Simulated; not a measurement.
Surface: Si(100) 2x1 dimer surface, one row of 4 dimers, 5 layers, bottom layer H-capped and fixed, every top atom capped by F; cell 7.7 x 15.3 Å; about 7 Å thick over its heavy atoms, 24 atoms held; the lower dihydride is canted and the layers over it are shifted sideways by a few tenths of an Å, alike in all states. These are PBE-D3(BJ) (plane waves to 420 eV, PAW) values and carry that method's errors. Sampling: 2x1x1 k points. The slab states were run without spin polarisation. Results hold for this slab, coverage and mesh. All energies are electronic energies at 0 K, without vibrations. Relaxed states are local minima reached from one prepared geometry each.

Two relaxed structures of one slab. First:

```
atom    x (Å)   y (Å)   z (Å)
------  -----  ------  ------
Si(7)   4.717   6.404   6.378
Si(32)  1.661   8.318   7.603
Si(34)  4.086   8.320   7.586
Si(38)  4.719  10.243   6.394
F(60)   4.705   8.269   9.081
Si(a0)  4.172   9.264  12.297
Cl(a1)  3.862   7.263  12.088
Cl(a2)  3.941   9.778  14.253
Cl(a3)  2.793  10.284  11.188
Cl(a4)  6.051   9.755  11.685
```

Second:

```csv
atom,x (Å),y (Å),z (Å)
Si(7),4.719,6.409,6.405
Si(32),1.672,8.338,7.589
Si(34),4.087,8.336,7.601
Si(38),4.715,10.241,6.379
F(60),7.145,6.258,10.403
Si(a0),7.887,6.557,11.779
Cl(a1),7.174,5.259,13.164
Cl(a2),7.474,8.470,12.313
Cl(a3),4.786,8.377,9.545
Cl(a4),9.885,6.300,11.533
```

### Question
Which bonds form, break or change markedly between them, and what is the energy change?

### Answer
```tsv
pair	first (Å)	second (Å)	change
Si(34)-F(60)	1.62	4.64	breaks
Si(34)-Cl(a3)	4.30	2.07	forms
F(60)-Si(a0)	3.41	1.59	forms
Si(a0)-Cl(a3)	2.04	4.23	breaks
```
Energy change -0.34 eV.
